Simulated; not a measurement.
# TiO2 (Pbcn, No. 60; high-pressure phase)

Level of theory: PBEsol (PAW).

Run with plane-wave cutoff 500 eV, 8×6×6 k mesh (along the axes of the cell as run), gaussian smearing 0.02 eV, no spin polarisation, scalar-relativistic PAW data made under PBE.

Cell (relaxed at this level):

```
TiO2
1.0
    4.53712     0.00000     0.00000
    0.00000     4.87857     0.00000
    0.00000     0.00000     5.49611
Ti O
4 8
Direct
  0.00000   0.25000   0.17499
  0.50000   0.75000   0.32501
  0.00000   0.75000   0.82501
  0.50000   0.25000   0.67499
  0.27143   0.41876   0.38170
  0.22857   0.91876   0.11830
  0.72857   0.08124   0.38170
  0.77143   0.58124   0.11830
  0.72857   0.58124   0.61830
  0.77143   0.08124   0.88170
  0.27143   0.91876   0.61830
  0.22857   0.41876   0.88170
```

| Quantity | Value |
|---|---|
| band gap | 2.66 eV (on the SCF k mesh) |

Note: the relaxation could not lower the start's symmetry, so the cell can be a saddle point above a distorted one.

Computed values are for the static lattice.
